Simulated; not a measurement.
# Effect of Cd interstitial (started 2.42 Å from the nearest host atom) on CdS

The reference is a 16-atom supercell of CdS in the zinc blende structure (space group F-43m, No. 216; a = 5.9266 Å) at its relaxed geometry.

Now apply this change: a neutral Cd interstitial (started 2.42 Å from the nearest host atom), atoms relaxed at fixed cell, starting from a slightly rattled geometry.

All numbers come from PBE/PAW, spin-orbit coupling left out. Γ-centred 4×4×4 mesh, Fermi–Dirac width 0.01 eV.

```yaml
largest_displacement_of_a_host_atom_from_its_site_in_the_perfect_cell: about 0.4 Å
final_site_of_the_added_atom: 3 S at 2.74–2.75 Å (trigonal pyramidal, counting S only), with four Cd atoms about as near
```

Final structure:

```
Cd9S8
1.0
    0.00000     5.92662     5.92662
    5.92662     0.00000     5.92662
    5.92662     5.92662     0.00000
S Cd
8 9
Direct
  0.39257   0.36897   0.36816
  0.37325   0.39410   0.86553
  0.37359   0.86625   0.39311
  0.37472   0.86603   0.86515
  0.87524   0.38175   0.38067
  0.87595   0.38217   0.86073
  0.87605   0.86160   0.38101
  0.82228   0.89391   0.89240
  0.00296   0.98006   0.97910
  0.00159   0.97931   0.53878
  0.00119   0.54024   0.97858
  0.02224   0.49261   0.49174
  0.44429   0.01861   0.01776
  0.50900   0.99458   0.49724
  0.50889   0.49809   0.99378
  0.50808   0.49829   0.49758
  0.03797   0.15502   0.15370
```

In so small a cell the defect repeats every few ångströms: this is an ordered compound, not a dilute defect. Seeded moments were not kept for Cd interstitial (started 2.42 Å from the nearest host atom). The defect cell is spin-polarised and ends with 0.0 μB.
